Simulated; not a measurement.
Spacing of the highest filled and lowest empty level at the zone centre in eight small model glasses of hand-chosen composition and density, fast-quenched (anions pushed apart in CHGNet runs), each at its PBE geometry, by PBE and by r2SCAN (plane waves, PAW). The cells are the first eight to finish that balance their formal charges (save Ge20S40Ag4, where silver is added to an already balanced GeS2), show no moments and no lower geometry on charging where those were tested, and have a gap at both levels; defect levels can set the spacings.

```csv
cell,quench by,pressure (GPa),levels at the gap,PBE (eV),"experiment, tabulated (eV)"
Ge20S40Ag4,CHGNet,0.0,spread,1.40,-
Zr40O80,CHGNet,0.1,localised at the filled edge,3.24,-
Hf27O45N6,CHGNet,0.4,localised at the filled edge,2.97,-
Zn48O30N12,CHGNet,1.3,spread,0.40,-
In24Ga12O54,CHGNet,0.1,localised at the filled edge,0.59,-
In24Al6Zn9O54,CHGNet,3.8,localised at the filled edge,0.61,-
Si60C24N48,CHGNet,0.0,localised at the filled edge,0.29,-
Zr30O60,CHGNet,-3.9,localised at the filled edge,3.64,-
```

### Question
What does r2SCAN give, and how does it move these values against PBE?

### Answer
Ge20S40Ag4 1.66, Zr40O80 3.66, Hf27O45N6 3.35, Zn48O30N12 0.45, In24Ga12O54 1.02, In24Al6Zn9O54 1.08, Si60C24N48 0.38, Zr30O60 4.11 eV. It raises them by +0.05 to +0.47 eV, +0.32 eV on average. A straight line through the eight gives r2SCAN = 1.07 × PBE +0.21 eV, with a scatter of 0.13 eV.
